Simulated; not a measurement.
## PbTiO3, response to strain

Base system: PbTiO₃ in the cubic perovskite structure (space group Pm-3m, No. 221).

```
CELL_PARAMETERS angstrom
      3.93551     0.00000     0.00000
      0.00000     3.93551     0.00000
      0.00000     0.00000     3.93551
ATOMIC_POSITIONS crystal
  Pb 0.00000 0.00000 0.00000
  Ti 0.50000 0.50000 0.50000
  O  0.00000 0.50000 0.50000
  O  0.50000 0.50000 0.00000
  O  0.50000 0.00000 0.50000
```

Cartesian axes are those of the cell as printed.

Strains are applied to the cell and any free atomic positions relax; under biaxial strain the out-of-plane vector relaxes too.

All numbers come from r2SCAN, without spin-orbit coupling, earlier PAW set.

Notes on the quantities. energy relative to the base: free energy F; pressure: mean of the normal stresses, compression positive.

| variant | smallest direct gap | energy relative to the base | pressure | band gap | space group |
|---|---|---|---|---|---|
| base | 1.93 eV | 0 meV/atom | 0.00 GPa | 1.93 eV | Pm-3m (No. 221) |
| biaxial strain +1.24 %, plane normal [001], relaxed out of plane | 1.86 eV | +3.9 meV/atom | -2.68 GPa | 1.85 eV | P4/mmm (No. 123) |
| biaxial strain +3.87 %, plane normal [110], relaxed out of plane | 1.85 eV | +38 meV/atom | -8.11 GPa | 1.77 eV | Cmmm (No. 65) |
| isotropic strain −1.05 % | – | +7.5 meV/atom | 6.55 GPa | [?] | Pm-3m (No. 221) |
| isotropic strain −0.68 % | – | +3.1 meV/atom | 4.13 GPa | 1.90 eV | Pm-3m (No. 221) |
| isotropic strain +0.43 % | 1.95 eV | +1.2 meV/atom | -2.41 GPa | 1.94 eV | Pm-3m (No. 221) |
| isotropic strain +1.20 % | 1.97 eV | +9.1 meV/atom | -6.37 GPa | 1.96 eV | Pm-3m (No. 221) |
| uniaxial strain ε_yy = −0.35 % | 1.91 eV | +0.2 meV/atom | 0.68 GPa | 1.91 eV | P4/mmm (No. 123) |
| uniaxial strain ε_zz = −1.19 % | 1.86 eV | +1.8 meV/atom | 2.41 GPa | 1.86 eV | P4/mmm (No. 123) |

What belongs in the blank?


- isotropic strain −1.05 %, band gap: 1.89 eV

With Pb present, leaving out spin-orbit coupling can change the band edges. Stability against distortions was not tested. All final runs are without spin polarisation. Many cubic perovskites are stable only at high temperature; tilts and polar distortions were not tested. This is not the structure that PbTiO3 has at room temperature and ambient pressure.
